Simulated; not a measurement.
Er on the Sr site + O vacancy (rock-salt SrO host)

Level of theory: PBE, PAW (plane waves to 420 eV). Cell: 64 sites, 2×2×2 repeats of a cell of 8 atoms; final energies on a 2×2×2 shifted mesh. Sites at the start: the Sr site; O 2.60 Å away. Charged cells carry a point-charge image correction with potential alignment at far atoms. Dielectric constants: PBE linear response of the host. Host gap at this level: 3.33 eV. These values are not converged in cell size to better than tenths of an eV. PBE underestimates the host's gap, which shifts levels and can delocalise carriers. Spin–orbit coupling is left out, and no Hubbard U is applied to the open shells. Each state is the lowest found from its start.

The name describes the start; the neighbours show where the atoms ended.

Charges with a result: +2, +1, 0, −1. Others weren't obtained, and one of them could lie lower, also by skipping a charge.

| charge | moment (μB) | point group | largest move off a lattice site (Å) | neighbours of the last Er atom of the defect at the end (Å) | image correction with alignment (eV) |
|---|---|---|---|---|---|
| +2 | 2.0 | C4v | 0.24 | O 2.22, O 2.37, O 2.37, O 2.38, O 2.38 | 0.44 |
| +1† | 3.0 | – | 0.17 | O 2.28, O 2.43, O 2.43, O 2.43, O 2.44 | 0.10 |
| 0† | 2.0 | – | 0.13 | O 2.35, O 2.46, O 2.48, O 2.48, O 2.51 | 0.00 |
| −1† | 1.0 | – | 0.13 | O 2.35, O 2.46, O 2.46, O 2.51, O 2.51 | 0.07 |

† Not settled in this cell, so no level is given: charge +1: carriers not clearly localised; charge 0: a level filled in part, carriers not clearly localised; charge −1: a level filled in part, carriers not clearly localised, level within 0.1 eV of a band edge or past it.

Point groups are those of the whole cell at tolerances of 0.03 and 0.1 Å ("near" where only the looser one holds); none is given for unsettled states.

Starting moments that weren't kept: charge −1 began with 3 μB and ended with 1.0.

Flagged in the runs: a strain field that reaches the edge of the cell.

All states together cost around 22 core-hours (rough).
